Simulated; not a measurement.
For YSi (model structure, started from the TiAs type, P6₃/mmc, No. 194, 8 atoms in the cell), PBEsol (PAW) gives:

| Item | Value |
|---|---|
| lattice constant a | 3.754 Å |
| c axis length | 15.547 Å |
| enthalpy of formation | -0.450 eV/atom |

Problem. What does PBE-D3(BJ) (PAW) give for the same quantities?

Solution. 
- lattice constant a: 3.759 Å (goes up by 0.1 %)
- lattice parameter c: 15.531 Å (decreases by 0.1 %)
- formation enthalpy: -0.450 eV/atom (moves by 0.000 eV/atom)

Changes are worked out from the printed values.

Unless a cell is named, each level is at its own relaxed cell (PBEsol 23.72, PBE-D3(BJ) 23.76 Å³/atom).

The program's density-functional and Hartree–Fock values are scalar-relativistic unless marked +SOC, with PAW data made under PBE.

A model structure was made by putting elements into a prototype or built by hand; it is no filed structure, need not be a known phase, and can be a saddle point held by its symmetry.
